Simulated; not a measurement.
Consider the following.

```
GaP
1.0
    3.98363     0.00000     0.00000
    0.00000     3.98363     0.00000
    1.99181    -1.99181     2.63003
P Ga
1 1
Direct
  0.25000   0.25000   0.50000
  0.00000   0.00000   0.00000
```

No spin polarisation.

Calculations: unnamed code, PBEsol, PAW, cutoff 420 eV, no spin-orbit coupling, earlier PAW set. Settings: 11×11×11 k-points, 0.05 eV Fermi–Dirac smearing.

Question: Predict the band gap, gap character, space group and pressure.

Answer: 
* **Band gap**: 0.90 eV
* **Gap character**: indirect, Γ → Γ–M (81 % along)
* **Space group**: I-4m2 (No. 119)
* **Pressure (mean of the normal stresses, compression positive)**: -2.97 GPa

The cells carry an imposed strain or load. No phonon test of stability was made. The cell was made from GaP in the zinc blende structure (space group F-43m, No. 216) by this change: biaxial strain +3.58 %, plane normal [001], relaxed out of plane.
